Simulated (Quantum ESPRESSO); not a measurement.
Worked example: self-consistent single point of BeSO4 (I-4, 6 atoms in the cell) in Quantum ESPRESSO.

Computed with LDA (PZ), GBRV 1.5 ultrasoft (LDA) pseudopotentials (plane waves; Quantum ESPRESSO).

```yaml
crystal:
  lattice:
    - [-2.24500, 2.24500, 3.45000]
    - [2.24500, -2.24500, 3.45000]
    - [2.24500, 2.24500, -3.45000]
  atoms:
    - { symbol: S, position: [0.00000, 0.00000, 0.00000] }
    - { symbol: Be, position: [0.75000, 0.25000, 0.50000] }
    - { symbol: O, position: [0.36400, 0.00200, 0.10600] }
    - { symbol: O, position: [0.99800, 0.10400, 0.36200] }
    - { symbol: O, position: [0.89600, 0.25800, 0.89400] }
    - { symbol: O, position: [0.74200, 0.63600, 0.63800] }
```

Reference input (self-consistent single point, DFT, PBEsol, plane waves, GBRV 1.5 ultrasoft (PBESOL) pseudopotentials): ecutwfc = 40 Ry; ecutrho = 200 Ry; occupations = smearing; smearing = methfessel-paxton; degauss = 0.0036749 Ry; potentials = {S: s_pbesol_v1.4.uspp.F.UPF, Be: be_pbesol_v1.4.uspp.F.UPF, O: o_pbesol_v1.2.uspp.F.UPF}; K_POINTS = automatic 8 8 8 1 1 1; conv_thr = 1e-09 Ry; mixing_beta = 0.3. This run's input differs from it in these lines:

```diff
@@ -23,5 +23,5 @@
 ATOMIC_SPECIES
-S     32.0600  s_pbesol_v1.4.uspp.F.UPF
-Be     9.0122  be_pbesol_v1.4.uspp.F.UPF
-O     15.9990  o_pbesol_v1.2.uspp.F.UPF
+S     32.0600  s_lda_v1.4.uspp.F.UPF
+Be     9.0122  be_lda_v1.4.uspp.F.UPF
+O     15.9990  o_lda_v1.2.uspp.F.UPF
 CELL_PARAMETERS angstrom
```

Output (repeated stretches shortened):

```
     Self-consistent Calculation

     iteration #  1     ecut=    40.00 Ry     beta= 0.30

     total energy              =    -181.19846747 Ry
     estimated scf accuracy    <       1.58610399 Ry

     iteration #  2     ecut=    40.00 Ry     beta= 0.30

     total energy              =    -181.45294187 Ry
     estimated scf accuracy    <       0.07108466 Ry

     iteration #  3     ecut=    40.00 Ry     beta= 0.30

     total energy              =    -181.46644426 Ry
     estimated scf accuracy    <       0.02067215 Ry

   [... 7 blocks of this kind left out ...]

     iteration # 11     ecut=    40.00 Ry     beta= 0.30

     total energy              =    -181.46975009 Ry
     estimated scf accuracy    <          1.2E-09 Ry

     iteration # 12     ecut=    40.00 Ry     beta= 0.30
     End of self-consistent calculation

     the Fermi energy is     5.4283 ev

!    total energy              =    -181.46975009 Ry
     estimated scf accuracy    <          8.9E-10 Ry
     smearing contrib. (-TS)   =       0.00000000 Ry
     internal energy E=F+TS    =    -181.46975009 Ry

     convergence has been achieved in  12 iterations

     Forces acting on atoms (cartesian axes, Ry/au):

     atom    1 type  1   force =     0.00000000    0.00000000    0.00000000
     atom    2 type  2   force =     0.00000000    0.00000000    0.00000000
     atom    3 type  3   force =    -0.00007701   -0.04454388   -0.06764890
     atom    4 type  3   force =    -0.04454388    0.00007701    0.06764890
     atom    5 type  3   force =     0.00007701    0.04454388   -0.06764890
     atom    6 type  3   force =     0.04454388   -0.00007701    0.06764890

     Total force =     0.161994     Total SCF correction =     0.000064

          total   stress  (Ry/bohr**3)                   (kbar)     P=      -27.60
  -0.00004438   0.00000000   0.00000000           -6.53        0.00        0.00
   0.00000000  -0.00004438   0.00000000            0.00       -6.53        0.00
  -0.00000000  -0.00000000  -0.00047414           -0.00       -0.00      -69.75

   JOB DONE.
```

The run converged in 12 iterations. Against the reference run the pressure goes from 1.69 to -2.76 GPa, the largest force goes from 2.016 to 2.083 eV/Å and the gap on the mesh goes from 6.972 to 6.820 eV.

The starting cell comes from a database of published, mostly measured structures (it also holds non-ambient and calculated ones), without a prior relaxation at this level. Forces in this geometry exceed 1 eV/Å. The shifted mesh does not hold Γ, so a gap read on it misses any band edge there.

Cost on one core of a shared machine: roughly 2 min.
